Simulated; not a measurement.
Here is the system:

Host crystal: rock-salt TiN, a metal or without a clear band gap (PBE).

End structure of OH on the 1x1 (100) surface of rock-salt TiN (cut with top plane N + Ti), one in a 2x2 cell, started at the site 'bridge N-Ti (span 2.1 Å)':

```xyz
34
Lattice="6.0060 0.0000 0.0000 0.0000 6.0060 0.0000 0.0000 0.0000 25.5000" Properties=species:S:1:pos:R:3 pbc="T T T"
N      0.0000     0.0000     9.5196
N      0.0000     3.0030     9.5196
N      3.0030     0.0000     9.5196
N      3.0030     3.0030     9.5196
Ti     1.5015     1.5015     9.6874
Ti     1.5015     4.5045     9.6874
Ti     4.5045     1.5015     9.6874
Ti     4.5045     4.5045     9.6874
N      1.5015     1.5015    11.6639
N      1.5015     4.5045    11.6639
N      4.5045     1.5015    11.6639
N      4.5045     4.5045    11.6639
Ti     0.0000     0.0000    11.7209
Ti     0.0000     3.0030    11.7209
Ti     3.0030     0.0000    11.7209
Ti     3.0030     3.0030    11.7209
N     -0.0008    -0.0008    13.8711
N     -0.0003     3.0024    13.8349
N      3.0024    -0.0004    13.8348
N      3.0019     3.0021    13.8395
Ti     1.4714     1.4715    13.7824
Ti     1.4754     4.5297    13.7726
Ti     4.5299     1.4756    13.7722
Ti     4.5333     4.5330    13.7773
N      1.5110     1.5108    15.9606
N      1.5153     4.4909    15.9305
N      4.4902     1.5156    15.9296
N      4.4944     4.4947    15.9505
Ti    -0.0011    -0.0015    16.1816
Ti    -0.0021     3.0047    15.8071
Ti     3.0055    -0.0012    15.8063
Ti     3.0031     3.0038    15.7853
O     -0.0199    -0.0180    18.0428
H      0.5622     0.4974    18.6195
```

Slab: 34 atoms, 6.5 Å thick at the start under the adsorbate (thin: gaps and levels are the slab's own); k 5x5x1, smearing 0.1 eV, dipole-corrected; single point; no symmetry held, on the structure that PBE left; no spin, no spin-orbit, no U, no dispersion correction. At the end it is bonded to Ti. In PBE it is, or lies within 0.03 eV of, the lowest of the starts that converged; the order may differ at this level.

A negative adsorption energy means that the adsorbate is more stable on the surface than in its reference.

Problem. Predict the adsorption energy against H2O(g) − ½ H2(g) at the same level from r2SCAN, at the PBE geometry run with an electronic-structure code.

Solution. -1.09 eV

Problem. Predict the work function of the top face from r2SCAN, at the PBE geometry.

Solution. 3.45 eV

Problem. Give the change of the step from the bottom to the top vacuum level, against the clean slab at the level r2SCAN, at the PBE geometry.

Solution. 0.69 eV

Problem. Give the change of the work function at the level r2SCAN, at the PBE geometry.

Solution. 0.73 eV
